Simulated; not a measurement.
Take BAs in the zinc blende structure (space group F-43m, No. 216; a = 4.768 Å) as the base. Axes: x, y, z lie along the cube axes.

Perturbation: uniaxial strain ε_zz = +4.86 %, all other strain components held at zero; the atoms relax in the strained cell.

Levels (PAW): PBEsol (420 eV, spin-orbit coupling left out); r2SCAN (500 eV, spin-orbit coupling left out); HSE06 (420 eV, without spin-orbit coupling).

At the geometry relaxed with PBEsol, these levels gave the following band gaps, in shuffled order: (a) 1.50 eV, (b) 0.78 eV, (c) 1.05 eV.

Q: Match each gap to its level.

A: (a) HSE06; (b) PBEsol; (c) r2SCAN.

Single points use the geometry relaxed with PBEsol. The hybrid gap comes from the SCF mesh plus the semilocal run's edge points and a few special points and is an upper bound. No phonon test of stability was made.
